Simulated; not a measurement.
## chalcopyrite ZnGeP2: the defect Zn interstitial

These are PBE, PAW (plane waves to 420 eV) values and carry that method's errors. A supercell of 64 sites (2×2×1 repeats of a cell of 16 atoms) was used; the energies come from a 2×2×2 shifted sampling of its zone. Site at the start: void with 2Ge2Zn nearest. Energies of charged states are corrected for periodic images (point charge plus alignment at distant sites). Dielectric constants: PBE linear response of the host. Host gap at this level: 1.14 eV. These values are not converged in cell size to better than tenths of an eV. Levels are measured in PBE's own, too narrow, gap. Spin–orbit coupling is left out. Each state is the lowest found from its start.

The name describes the start; the neighbours show where the atoms ended. Only the nearest are listed, so their number isn't a coordination number.

Charges with a result: +2, +1, 0. Others weren't obtained, and one of them could lie lower, also by skipping a charge.

```tsv
charge	moment (μB)	largest move off a lattice site (Å)	neighbours of the last Zn atom of the defect at the end (Å)	image correction with alignment (eV)
+2	not spin-polarised	0.24	Zn 2.43, Zn 2.43, P 2.51	0.79
+1†	quenched	0.20	Zn 2.47, Zn 2.47	0.28
0†	not spin-polarised	0.30	Zn 2.51, Zn 2.51, P 2.61, Ge 2.68, Ge 2.68, P 2.71, P 2.71, P 2.75 (the shell may go on)	0.00
```

† Not settled in this cell, so no level is given: charge +1: a level filled in part, carriers not clearly localised; charge 0: carriers not clearly localised.

Starting moments that weren't kept: charge +1 began with 1 μB and ended with 0.0.

Not the lowest form: the same atoms on another site or from another start ended lower, by 0.40 eV at charge +2; by 0.24 eV at charge +1; by 0.20 eV at charge 0.

Flagged in the runs: a host whose relaxation on this sampling wasn't shown to rest, a strain field that reaches the edge of the cell.
